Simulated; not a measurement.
InSb, response to strain

Base system: InSb in the zinc blende structure (space group F-43m, No. 216; a = 6.556 Å).

Strains are applied to the cell and any free atomic positions relax.

Calculations: r2SCAN (plane waves to 500 eV, PAW, no spin-orbit coupling).

Candidates:
(a) isotropic strain +3.00 %
(b) isotropic strain +0.50 %
(c) isotropic strain +2.00 %
(d) isotropic strain +1.50 %

Notes on the quantities. energy relative to the base: free energy F.

Task: Order them by energy relative to the base, lowest first.

Result: (b) isotropic strain +0.50 % (+1.0 meV/atom), (d) isotropic strain +1.50 % (+9.1 meV/atom), (c) isotropic strain +2.00 % (+16 meV/atom), (a) isotropic strain +3.00 % (+35 meV/atom)

No phonon test of stability was made. All final runs are without spin polarisation.

The program is a code for electronic structure.
